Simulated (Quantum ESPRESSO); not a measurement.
## A self-consistent single point of Y3Mg (Imm2, 4 atoms in the cell) with Quantum ESPRESSO

Method: PBEsol, GBRV 1.5 ultrasoft (PBESOL) pseudopotentials (plane waves; Quantum ESPRESSO).

This input was run:

```fortran
&control
  calculation = 'scf'
  prefix = 'scf'
  outdir = './work'
  pseudo_dir = './'
  verbosity = 'high'
  tprnfor = .true.
  tstress = .true.
/
&system
  ibrav = 11
  A = 3.6227700000
  B = 11.2943100000
  C = 5.9322200000
  nat = 4
  ntyp = 2
  ecutwfc = 40
  ecutrho = 320
  occupations = 'smearing'
  smearing = 'gauss'
  degauss = 0.0036749
/
&electrons
  conv_thr = 1.0e-11
/
ATOMIC_SPECIES
Y     88.9058  y_pbesol_v1.4.uspp.F.UPF
Mg    24.3050  mg_pbesol_v1.4.uspp.F.UPF
ATOMIC_POSITIONS crystal
Y    -0.3478500000    0.5000000000    0.1521500000
Y     0.0063900000   -0.7434400000    0.7498300000
Y     0.0063900000   -0.2565600000    0.2629500000
Mg    0.6683900000    0.0000000000    0.6683900000
K_POINTS automatic
6 6 6  0 0 0
```

The program printed (abridged):

```
     G-vector sticks info
     --------------------
     sticks:   dense  smooth     PW     G-vecs:    dense   smooth      PW
     Sum        2107    1049    329                79293    27981    4935

     bravais-lattice index     =           11
     lattice parameter (alat)  =       6.8460  a.u.
     unit-cell volume          =     819.0008 (a.u.)^3
     number of atoms/cell      =            4
     number of atomic types    =            2
     number of electrons       =        43.00
     number of Kohn-Sham states=           26
     kinetic-energy cutoff     =      40.0000  Ry
     charge density cutoff     =     320.0000  Ry
     scf convergence threshold =      1.0E-11
     mixing beta               =       0.7000
     number of iterations used =            8  plain     mixing
     Exchange-correlation= SLA  PW   PSX  PSC
                           (   1   4  10   8   0   0   0)

     crystal axes: (cart. coord. in units of alat)
               a(1) = (   0.500000   1.558795   0.818741 )
               a(2) = (  -0.500000   1.558795   0.818741 )
               a(3) = (  -0.500000  -1.558795   0.818741 )

     reciprocal axes: (cart. coord. in units 2 pi/alat)
               b(1) = (  1.000000  0.000000  0.610694 )
               b(2) = ( -1.000000  0.320761  0.000000 )
               b(3) = (  0.000000 -0.320761  0.610694 )

     ./y_pbesol_v1.4.uspp.F.UPF
     Pseudo is Ultrasoft + core correction, Zval = 11.0
     Using radial grid of  885 points,  6 beta functions with:
     Q(r) pseudized with  8 coefficients,  rinner =    1.200   1.200   1.200
                                                       1.200   1.200

     ./mg_pbesol_v1.4.uspp.F.UPF
     Pseudo is Ultrasoft, Zval = 10.0
     Using radial grid of  821 points,  7 beta functions with:
     Q(r) pseudized with  8 coefficients,  rinner =    1.200   1.200   1.200
                                                       1.200   1.200

   [... lines left out ...]
         2        Y      tau(   2) = (   0.0000000  -2.3177408   0.0104635  )
         3        Y      tau(   3) = (   0.0000000  -0.7998488   0.0104635  )
         4        Mg     tau(   4) = (   0.0000000   0.0000000   1.0944765  )

   Crystallographic axes

     site n.     atom                  positions (cryst. coord.)
         1        Y      tau(   1) = ( -0.3478500  0.5000000  0.1521500  )
         2        Y      tau(   2) = (  0.0063900 -0.7434400  0.7498300  )
         3        Y      tau(   3) = (  0.0063900 -0.2565600  0.2629500  )
         4        Mg     tau(   4) = (  0.6683900  0.0000000  0.6683900  )

     number of k points=    46  Gaussian smearing, width (Ry)=  0.0037
                       cart. coord. in units 2pi/alat
        k(    1) = (   0.0000000   0.0000000   0.0000000), wk =   0.0092593
        k(    2) = (   0.0000000  -0.0534601   0.1017823), wk =   0.0370370
        k(    3) = (   0.0000000  -0.1069202   0.2035646), wk =   0.0370370
   [... 43 lines left out ...]

     Dense  grid:    79293 G-vectors     FFT dimensions: (  72,  72,  72)

     Smooth grid:    27981 G-vectors     FFT dimensions: (  54,  54,  54)

     Initial potential from superposition of free atoms

     starting charge      42.6874, renormalised to      43.0000
     Self-consistent Calculation

     iteration #  1     ecut=    40.00 Ry     beta= 0.70
     Davidson diagonalization with overlap

---- Real-time Memory Report at c_bands before calling an iterative solver
           337 MiB given to the printing process from OS
           130 MiB allocation reported by mallinfo(arena+hblkhd)
------------------
     ethr =  1.00E-02,  avg # of iterations =  2.0

     Threshold (ethr) on eigenvalues was too large:
     Diagonalizing with lowered threshold

     Davidson diagonalization with overlap

---- Real-time Memory Report at c_bands before calling an iterative solver
           400 MiB given to the printing process from OS
           150 MiB allocation reported by mallinfo(arena+hblkhd)
------------------
     ethr =  1.51E-04,  avg # of iterations =  4.3

     total energy              =    -403.07097059 Ry
     estimated scf accuracy    <       0.06441549 Ry

     iteration #  2     ecut=    40.00 Ry     beta= 0.70
     Davidson diagonalization with overlap

   [... lines left out ...]
------------------
     ethr =  2.22E-05,  avg # of iterations =  4.5

     total energy              =    -403.08301513 Ry
     estimated scf accuracy    <       0.00905635 Ry

   [... 7 blocks of this kind left out ...]

     iteration # 11     ecut=    40.00 Ry     beta= 0.70
     Davidson diagonalization with overlap

---- Real-time Memory Report at c_bands before calling an iterative solver
           407 MiB given to the printing process from OS
           158 MiB allocation reported by mallinfo(arena+hblkhd)
------------------
     ethr =  1.79E-12,  avg # of iterations =  5.8

     total energy              =    -403.08512062 Ry
     estimated scf accuracy    <          2.8E-10 Ry

     iteration # 12     ecut=    40.00 Ry     beta= 0.70
     Davidson diagonalization with overlap

---- Real-time Memory Report at c_bands before calling an iterative solver
           407 MiB given to the printing process from OS
           158 MiB allocation reported by mallinfo(arena+hblkhd)
------------------
     ethr =  6.56E-13,  avg # of iterations =  3.8
     End of self-consistent calculation

          k = 0.0000 0.0000 0.0000 (  3485 PWs)   bands (ev):

   -66.5387 -34.0075 -33.9342 -33.8883 -33.5073 -33.4982 -33.4925 -14.3482
   -14.1628 -14.1405 -13.8725 -13.8638 -13.8478 -13.7377 -13.7064 -13.6898
     3.4792   6.5062   7.2596   7.3171   8.6173   8.6456   9.2050  10.0154
    10.2197  10.2761

     occupation numbers
     1.0000   1.0000   1.0000   1.0000   1.0000   1.0000   1.0000   1.0000
     1.0000   1.0000   1.0000   1.0000   1.0000   1.0000   1.0000   1.0000
     1.0000   1.0000   1.0000   1.0000   0.3496   0.1177   0.0000   0.0000
     0.0000   0.0000

          k = 0.0000-0.0535 0.1018 (  3482 PWs)   bands (ev):

   -66.5387 -34.0050 -33.9327 -33.8925 -33.5073 -33.4982 -33.4925 -14.3189
   -14.1469 -14.1271 -13.8813 -13.8635 -13.8460 -13.7513 -13.7251 -13.7156
     3.6737   6.4964   7.0812   7.2553   8.5115   8.7288   9.1863  10.0512
    10.3079  10.3619

     occupation numbers
     1.0000   1.0000   1.0000   1.0000   1.0000   1.0000   1.0000   1.0000
     1.0000   1.0000   1.0000   1.0000   1.0000   1.0000   1.0000   1.0000
     1.0000   1.0000   1.0000   1.0000   0.9954   0.0002   0.0000   0.0000
     0.0000   0.0000

   [... 44 blocks of this kind left out ...]

     the Fermi energy is     8.6036 ev

!    total energy              =    -403.08512062 Ry
     estimated scf accuracy    <          3.3E-12 Ry
     smearing contrib. (-TS)   =      -0.00034275 Ry
     internal energy E=F+TS    =    -403.08477787 Ry

     The total energy is F=E-TS. E is the sum of the following terms:
     one-electron contribution =    -168.94371544 Ry
     hartree contribution      =      90.55675271 Ry
     xc contribution           =     -98.06680233 Ry
     ewald contribution        =    -226.63101281 Ry

     convergence has been achieved in  12 iterations

     Forces acting on atoms (cartesian axes, Ry/au):

     atom    1 type  1   force =     0.00000000    0.00000000   -0.00366091
     atom    2 type  1   force =     0.00000000    0.00175866    0.00253176
     atom    3 type  1   force =     0.00000000   -0.00175866    0.00253176
     atom    4 type  2   force =     0.00000000    0.00000000   -0.00140261

     Total force =     0.005863     Total SCF correction =     0.000003

          total   stress  (Ry/bohr**3)                   (kbar)     P=      -19.36
  -0.00013387   0.00000000  -0.00000000          -19.69        0.00       -0.00
   0.00000000  -0.00012801   0.00000000            0.00      -18.83        0.00
  -0.00000000   0.00000000  -0.00013285           -0.00        0.00      -19.54

   JOB DONE.
```

The run converged in 12 iterations.

The starting cell comes from a database of computed structures (which also holds hypothetical and non-ambient phases and stackings), without a prior relaxation at this level.

Cost on one core of a shared machine: roughly 3 min.
